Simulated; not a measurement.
## How the bulk modulus of K₂PtCl₆ (model structure, started from the K2PtCl6 type, Fm-3m, No. 225, 9 atoms in the cell) moves with the method

No measured value is used here.

```
level (code)     value (GPa)  cell (Å³/atom)
---------------  -----------  --------------
LDA            25.2           23.30
PBEsol         15.6           25.54
r²SCAN            ?           26.13
```

Task: Some entries are withheld; supply them.

Result: 
- r²SCAN, value (GPa): 17.4

Density-functional levels without +SOC have no spin–orbit coupling. LDA, PBEsol, r²SCAN: the bulk modulus is −V dP/dV from two relaxed cells at ±2 % in volume. Each level is taken at its own relaxed cell. Cutoffs differ between the levels. The program's density-functional and Hartree–Fock values are scalar-relativistic unless marked +SOC, with PAW data made under PBE.

The starting cell was built from the K2PtCl6 prototype, which is this compound's own known cubic structure at room temperature.
